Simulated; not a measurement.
Worked calculations on one periodic cell of amorphous zinc tin oxide (Zn$_{48}$Sn$_{24}$O$_{96}$): Zn48Sn24O96, 168 atoms, volume 2244.4 Å³, made by a melt-quench on the CHGNet potential and relaxed with DFT. O atoms were pushed apart under 1.9 Å during the dynamics, to hinder bonds among them. It is a model cell: composition and starting density were chosen by hand, and all elements were melted together. These are PBE, scalar-relativistic without spin-orbit coupling (plane waves to 420 eV, PAW) values and carry that method's errors. Sampling: a 2×2×2 Γ-centred mesh; Fermi-Dirac width 0.02 eV; no spin polarisation. Its volume was held where the quench left it, its shape was free, and it stands at a mean pressure of -0.1 GPa with stress components up to 0.2 GPa; the relaxation ran on the zone centre alone. Its density went from a set 5.57 to 5.57 g/cm³. The cell is small and was quenched far faster than a real film, so it is one sample of the glass.

Q: Count formal charges (Zn +2, Sn +4, O -2). What does the count lead one to expect at the Fermi level, and what does the calculation give?

A: 48 × (+2) + 24 × (+4) + 96 × (-2) = 0. The charges balance, so the anion-derived valence states can be full and a gap can open. On this mesh the highest filled and lowest empty level lie 0.51 eV apart, the PBE gap of this cell, with a localised state at one edge or both.

The cell was scaled and its atoms relaxed again at each volume (the zone centre alone): 2109.8 Å³, 4.09 GPa; 2244.4 Å³, -0.17 GPa; 2379.1 Å³, -3.91 GPa.

Q: Estimate the bulk modulus over this range from B = −dP/d ln V.

A: Between the ends: −(-3.91 − 4.09) / ln(2379.1/2109.8) = 67 GPa, a mean over the range at 0 K with the atoms relaxed.
